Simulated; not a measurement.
A periodic model of amorphous C60H16:

```xyz
76
Lattice="8.6942 0.0000 0.0000 0.0000 8.6942 0.0000 0.0000 0.0000 8.6942" Properties=species:S:1:pos:R:3 pbc="T T T"
C      5.4295     6.3495     5.0115
C      1.7413     0.5714     5.2857
C      6.8962     3.1533     5.5353
C      0.4128     3.2037     3.2966
C      2.3881     3.6110     4.7660
C      7.7995     6.4696     5.3417
C      6.4958     6.6530     5.8367
C      1.0398     4.5070     8.2345
C      4.6137     0.4051     6.5442
C      2.9506     3.1225     8.5070
C      3.9136     1.0527     7.6048
C      7.1818     1.0217     0.3527
C      1.8855     6.7709     4.7339
C      5.7976     0.4443     2.2661
C      8.0389     2.2204     3.4774
C      8.3344     6.5401     1.5279
C      4.1444     2.3744     8.0192
C      8.1942     1.2870     8.0232
C      2.6766     8.4548     0.6922
C      1.9244     1.1265     3.9799
C      7.3340     4.5531     0.0366
C      5.3419     4.3612     1.2524
C      2.8977     0.0970     8.0887
C      2.2885     3.0173     1.1112
C      2.4624     0.4086     2.9951
C      8.5151     3.8581     8.3231
C      7.4934     5.8586     0.6028
C      4.5188     1.1528     2.0968
C      4.1834     2.4389     2.3699
C      7.4555     7.9246     3.3280
C      6.8227     0.0357     1.2550
C      5.9659     3.9697     8.6577
C      0.7945     6.1946     2.3825
C      7.0753     2.2068     4.4376
C      1.8408     7.9563     5.6653
C      1.8677     2.6585     3.6342
C      5.4059     3.0548     7.7048
C      2.1816     3.8158     7.5684
C      5.9807     2.5833     6.4262
C      5.5558     1.2372     5.8444
C      3.2280     0.3220     1.9136
C      6.1985     1.0581     4.6392
C      0.8335     6.6525     3.7026
C      8.5952     2.5404     7.6257
C      0.4569     3.0302     6.2927
C      8.2363     7.1214     4.2097
C      8.4700     5.2919     5.8656
C      6.2885     0.1085     3.5186
C      8.0903     3.9754     5.8042
C      3.9863     7.8405     6.2810
C      1.7933     3.4883     6.1117
C      4.1606     6.7553     5.4236
C      4.8132     3.7468     2.3552
C      3.0413     5.9955     4.9127
C      2.6282     7.7710     6.9893
C      3.2780     4.6575     4.3633
C      4.4942     4.6267     3.5179
C      7.6800     7.7590     1.9618
C      5.5253     5.4597     3.8978
C      2.7391     2.7612     2.3555
H      8.0994     1.3735     2.8016
H      5.5135     5.4206     1.4565
H      6.3182     6.8043     6.9028
H      6.6249     6.4888     0.3914
H      8.5263     0.4478     7.4066
H      1.9499     7.6639     0.8774
H      6.4897     1.8556     0.4332
H      0.7499     5.4436     6.3423
H      2.4429     6.7800     7.4168
H      0.2395     4.1150     3.8583
H      0.3880     3.5110     2.2476
H      1.2014     5.4710     0.0117
H      1.6257     5.6089     1.9882
H      6.4994     5.3047     3.4422
H      1.2216     3.1132     1.0175
H      1.7911     1.2798     6.1010
```

Calculation: PBE-D3(BJ), scalar-relativistic without spin-orbit coupling (plane waves to 420 eV, PAW).

The cell was made by melting and quenching with the CHGNet potential and then relaxed with DFT. The hot cell started wider than the set density and was brought back towards it in steps. It is the lowest in DFT energy of 2 quenches. It is a model cell: composition and starting density were chosen by hand, and all elements were melted together. The geometry includes D3(BJ) dispersion. A short ab initio anneal came between quench and relaxation. Its density started from a set value of 1.87 and ended at 1.86 g/cm³. The simulated quench (nominally 640 K/ps over its main leg) is rapid and tends to freeze in more defects than a deposited or slowly cooled glass has. A cell of this size samples the disorder only roughly. The volume was free in the relaxation, at fixed shape. Stress components on the final sampling reach 3.1 GPa. On a 2×2×2 Γ-centred mesh force components of up to 0.34 eV/Å stay, since the relaxation ran on one k-point at (1/4, 1/4, 1/4).

Bonds are counted up to C-C 1.74 Å, C-H 1.30 Å, H-H 0.90 Å.

Q: Give the coordination numbers, mean bond lengths and angles.

A: 
```
Property                                              Result
----------------------  ------------------------------------
Mean coordination of C  3.03 (1 with 2, 56 with 3, 3 with 4)
Mean coordination of H                      1.00 (16 with 1)
Mean C-C bond           1.447 Å (spread 0.059 Å, 83 counted)
Mean C-H bond           1.089 Å (spread 0.005 Å, 16 counted)
Bond angle at C                     mean 118.5°, spread 9.5°
```

Q: Which atoms depart from the most common coordination of their element?

A: C4 has 4 (H70 1.08 Å, H71 1.09 Å, C15 1.46 Å, C36 1.59 Å); C25 has 2 (C41 1.33 Å, C20 1.33 Å); C36 has 4 (C60 1.55 Å, C5 1.57 Å, C20 1.57 Å, C4 1.59 Å); C55 has 4 (H69 1.10 Å, C23 1.52 Å, C50 1.53 Å, C35 1.55 Å).
